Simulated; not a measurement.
A 54-atom cell of Ta vacancy + C interstitial in bcc Ta, charge 0, off equilibrium (a step of a relaxation). The numbers are results of PBE, PAW (plane waves to 420 eV), not measurements. 4×4×4 shifted k-points, no spin polarisation. The relaxation began from host sites. No random moves were made, so the site's symmetry is held. Other starts of this defect can end lower.

```
54
Lattice="9.957 0.000 0.000 0.000 9.957 0.000 0.000 0.000 9.957" Properties=species:S:1:pos:R:3 pbc="T T T"
Ta     1.596     1.567     1.567
Ta    -0.011     0.000     3.371
Ta     1.652     1.665     4.979
Ta    -0.011     0.000     6.586
Ta     1.596     1.567     8.390
Ta    -0.011     3.371     0.000
Ta     1.652     4.979     1.665
Ta    -0.011     3.288     3.288
Ta     1.637     4.979     4.979
Ta    -0.011     3.288     6.669
Ta     1.652     4.979     8.292
Ta    -0.011     6.586     0.000
Ta     1.596     8.390     1.567
Ta    -0.011     6.669     3.288
Ta     1.652     8.292     4.979
Ta    -0.011     6.669     6.669
Ta     1.596     8.390     8.390
Ta     3.514     0.000     0.000
Ta     5.004     1.694     1.694
Ta     3.318     0.000     3.306
Ta     4.985     1.649     4.979
Ta     3.318     0.000     6.651
Ta     5.004     1.694     8.263
Ta     3.318     3.306     0.000
Ta     4.985     4.979     1.649
Ta     3.300     3.316     3.316
Ta     4.985     4.979     4.979
Ta     3.300     3.316     6.641
Ta     4.985     4.979     8.308
Ta     3.318     6.651     0.000
Ta     5.004     8.263     1.694
Ta     3.300     6.641     3.316
Ta     4.985     8.308     4.979
Ta     3.300     6.641     6.641
Ta     5.004     8.263     8.263
Ta     6.516     0.000     0.000
Ta     8.294     1.614     1.614
Ta     6.665     0.000     3.308
Ta     8.289     1.653     4.979
Ta     6.665     0.000     6.649
Ta     8.294     1.614     8.343
Ta     6.665     3.308     0.000
Ta     8.289     4.979     1.653
Ta     6.658     3.302     3.302
Ta     8.316     4.979     4.979
Ta     6.658     3.302     6.655
Ta     8.289     4.979     8.304
Ta     6.665     6.649     0.000
Ta     8.294     8.343     1.614
Ta     6.658     6.655     3.302
Ta     8.289     8.304     4.979
Ta     6.658     6.655     6.655
Ta     8.294     8.343     8.343
C      1.360     0.000     0.000
```

Problem. Which atoms (counted from 1) feel the largest forces, and how much energy is released by the end of this relaxation?

Solution. 
```
atom     Fx     Fy     Fz  size (eV/Å)
----  -----  -----  -----  -----------
Ta18   0.79   0.00   0.00         0.79
Ta1   -0.06  -0.39  -0.39         0.55
Ta13  -0.06   0.39  -0.39         0.55
Ta5   -0.06  -0.39   0.39         0.55
Ta17  -0.06   0.39   0.39         0.55
Ta36   0.42   0.00   0.00         0.42
```
Relaxation lowers the energy by 0.21 eV.
